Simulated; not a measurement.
Starting structure for OH on the 1x1 (111) surface of fcc Al, one in a 1x1 cell, started at the site 'top Al'.

```yaml
crystal:
  lattice:
    - [2.85810, 0.00000, 0.00000]
    - [-1.42905, 2.47518, 0.00000]
    - [0.00000, 0.00000, 26.50000]
  atoms:
    - { symbol: Al, position: [0.33333, 0.66667, 0.36842] }
    - { symbol: Al, position: [0.66667, 0.33333, 0.45674] }
    - { symbol: Al, position: [0.00000, 0.00000, 0.54326] }
    - { symbol: Al, position: [0.33333, 0.66667, 0.63158] }
    - { symbol: O, position: [0.33333, 0.66667, 0.70328] }
    - { symbol: H, position: [0.52577, 0.66667, 0.73347] }
```

The numbers are results of PBE (plane waves to 420 eV, PAW), not measurements.

Slab: 6 atoms, 7.0 Å thick at the start under the adsorbate (thin: gaps and levels are the slab's own); k 12x12x1, smearing 0.1 eV, dipole-corrected; 2 atoms held, the rest relaxed; no symmetry held; spin-polarised, no spin-orbit, no U, no dispersion correction. Held atoms (counted from 1): 1, 2.

Which atoms move most when this structure relaxes, how far, and what energy is gained?

the energy falls by 0.94 eV. The run ends with a moment of 0.0 μB a cell. At the end it is bonded to 2 Al. In PBE it is, or lies within 0.03 eV of, the lowest of the starts that converged. Moves over a fifth of the largest (Å, atoms counted from 1):

```csv
atom,Δx,Δy,Δz
O5,0.58,1.30,-0.53
H6,0.68,0.93,-0.70
```

Path of the relaxation:

```json
[
 {"step": "1", "E − E_final (eV)": "0.942", "largest force component (eV/Å)": "3.016"},
 {"step": "3", "E − E_final (eV)": "0.320", "largest force component (eV/Å)": "1.938"},
 {"step": "5", "E − E_final (eV)": "0.253", "largest force component (eV/Å)": "0.243"},
 {"step": "7", "E − E_final (eV)": "0.224", "largest force component (eV/Å)": "0.369"},
 {"step": "10", "E − E_final (eV)": "0.131", "largest force component (eV/Å)": "0.688"},
 {"step": "12", "E − E_final (eV)": "0.033", "largest force component (eV/Å)": "0.878"},
 {"step": "14", "E − E_final (eV)": "0.001", "largest force component (eV/Å)": "0.056"},
 {"step": "16", "E − E_final (eV)": "0.000", "largest force component (eV/Å)": "0.008"}
]
```
